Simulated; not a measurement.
The parent structure is SnPbO3 in the cubic perovskite structure (space group Pm-3m, No. 221; a = 4.072 Å; a cell from a computed database, its experimental status unchecked). Axes: x, y, z lie along the cube axes.

Modification: the cell is stretched by 1.73 % along x with no lateral relaxation; the atoms relax in the strained cell.

Levels (PAW): PBEsol (420 eV, no spin-orbit coupling); PBEsol+SOC (420 eV, noncollinear with spin-orbit coupling).

The geometry is relaxed with PBEsol.

| Property | Result |
|---|---|
| PBEsol lowest conduction level above the VBM at special points | Γ 1.17 eV; X 2.61 eV; Z 2.71 eV; M 4.52 eV |
| PBEsol gap character | indirect, M → Γ |
| PBEsol pressure | -2.63 GPa |
| PBEsol width of the top valence band | 1.09 eV |

### Question
How does going to PBEsol+SOC change the lowest conduction level above the VBM at special points, gap character, pressure and width of the top valence band?

### Answer
The lowest conduction level above the VBM at special points changes from Γ 1.17 eV; X 2.61 eV; Z 2.71 eV; M 4.52 eV to Γ 1.18 eV; X 2.29 eV; Z 2.39 eV; M 3.43 eV; the gap character is still indirect, M → Γ; the pressure becomes more negative by 0.08 GPa, at -2.71 GPa; the width of the top valence band is nearly the same (1.09 eV against 1.08 eV).

Single points use the geometry relaxed with PBEsol. Differences between runs with and without spin-orbit coupling are approximate. With Pb present, leaving out spin-orbit coupling can change the band edges. Stability against distortions was not tested. Many cubic perovskites are stable only at high temperature; tilts and polar distortions were not tested. k-point labels follow the strained tetragonal cell's Brillouin zone: Z lies along the stretched x axis, X along y or z, and M at (0, 1/2, 1/2).
